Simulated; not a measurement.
# Ti5Si3 (P6₃/mcm, No. 193)

These are PBE-D4 (plane waves, PAW) values and carry that method's errors.

Run with plane-wave cutoff 500 eV, no spin polarisation, scalar-relativistic PAW data made under PBE.

Cell (relaxed at this level):

```xyz
16
Lattice="7.4183 0.0000 0.0000 -3.7092 6.4245 0.0000 0.0000 0.0000 5.0860" Properties=species:S:1:pos:R:3 pbc="T T T"
Ti     0.0000     4.2830     0.0000
Ti     3.7092     2.1415     0.0000
Ti     3.7092     2.1415     2.5430
Ti     0.0000     4.2830     2.5430
Ti     1.8480     0.0000     1.2715
Ti     5.5703     0.0000     3.8145
Ti     0.9240     1.6004     3.8145
Ti     2.7852     4.8240     1.2715
Ti    -0.9240     1.6004     1.2715
Ti    -2.7852     4.8240     3.8145
Si     4.5072     0.0000     1.2715
Si     2.9111     0.0000     3.8145
Si     2.2536     3.9034     3.8145
Si     1.4556     2.5211     1.2715
Si    -2.2536     3.9034     1.2715
Si    -1.4556     2.5211     3.8145
```

```
Item                        Result
-------------------  -------------
volume per atom      15.15 Å³/atom
lattice constant a         7.418 Å
lattice parameter c        5.086 Å
```

Computed values are for the static lattice.

The program is an electronic-structure code.
